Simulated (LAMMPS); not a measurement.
System: a symmetric tilt boundary about [001] in Pd (fcc), boundary plane (410) of one grain on (4-10) of the other.

All values are model results, not measurements: classical force field (static), pair style eam, the elements' _u3.eam files (universal-3 set of Foiles, Baskes and Daw); code LAMMPS.

Starting crystal:

```
Pd
1.0
    3.89000     0.00000     0.00000
    0.00000     3.89000     0.00000
    0.00000     0.00000     3.89000
Pd
4
Direct
  0.00000   0.00000   0.00000
  0.00000   0.50000   0.50000
  0.50000   0.00000   0.50000
  0.50000   0.50000   0.00000
```

Task: What does the simulation give for the largest excess energy of an atom, the excess volume, the boundary energy (lowest found)?

Result: largest excess energy of an atom: 0.34 eV; excess volume: 0.21 Å; boundary energy (lowest found): 0.877 J/m².
